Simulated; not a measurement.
BP, element substitutions

Take BP in the zinc blende structure (space group F-43m, No. 216) as the base.

```xyz
2
Lattice="0.0000 2.2601 2.2601 2.2601 0.0000 2.2601 2.2601 2.2601 0.0000" Properties=species:S:1:pos:R:3 pbc="T T T"
P      3.3902     3.3902     3.3902
B      0.0000     0.0000     0.0000
```

Each row replaces one element on all its sites; cell and atoms are relaxed.

All numbers come from PBEsol, no spin-orbit coupling.

```json
[
 {"case": "base", "volume per atom": "11.54 Å³", "width of the top valence band": "5.60 eV", "band gap": "1.11 eV"},
 {"case": "P → As", "volume per atom": "13.55 Å³", "width of the top valence band": "5.27 eV", "band gap": "1.08 eV"},
 {"case": "P → Cl", "volume per atom": "23.61 Å³", "width of the top valence band": "3.41 eV", "band gap": "0.85 eV"},
 {"case": "B → In", "volume per atom": "25.39 Å³", "width of the top valence band": "2.92 eV", "band gap": "0.57 eV"},
 {"case": "P → Cu", "volume per atom": "12.13 Å³", "width of the top valence band": "–", "band gap": "zero"}
]
```

No phonon test of stability was made. As relaxed here, BCl and CuB are hypothetical phases, not in the database extracts checked. All final runs are without spin polarisation.
